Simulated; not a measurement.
Take Nb in the bcc (W type) structure (space group Im-3m, No. 229; a = 3.2484 Å; relaxed with 0.1 eV smearing) as the base. Axes: x, y, z lie along the cube axes.

All numbers come from LDA, PAW, 420 eV (spin-orbit coupling left out).

Base values:

Shortest interatomic distance: 5.316 bohr

It is then changed as follows: tensor shear ε_xy = +2.00 % (engineering shear γ = 0.0400); the atoms relax in the strained cell.

Q: Estimate the effect on the shortest interatomic distance, stress and energy relative to the base.

A: The shortest interatomic distance decreases by 0.0706 bohr, from 5.316 bohr to 5.246 bohr; the stress (xx, yy, zz, yz, xz, xy; compression positive) is (0.0, 0.0, 0.3, 0.0, 0.0, -0.4) GPa; the energy grows by 0.9 meV/atom.

No phonon test of stability was made. The final runs are not spin-polarised.
